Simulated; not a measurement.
Consider the following.

```
CELL_PARAMETERS angstrom
      3.17712     0.00000     0.00000
     -1.58856     2.75147     0.00000
      0.00000     0.00000     5.18656
ATOMIC_POSITIONS crystal
  Gd 0.33333 0.66667 0.75000
  Gd 0.66667 0.33333 0.25000
```

Spin-polarised, with starting moments of sign Gd+ Gd+.

The values are results of PBEsol, no spin-orbit coupling, not measurements. Γ-centred 15×15×8 mesh, Fermi–Dirac width 0.05 eV.

Task: What is the computed largest site moment?

Result: 7.1 μB.

Task: What is the computed band gap?

Result: Zero.

Magnetic state unchecked against other starts. The state of the f shell was not checked for lower solutions. Relaxations keep the symmetry of their start, so a distortion to a lower symmetry or another phase is not found. The cell may lie outside the range where this phase exists.
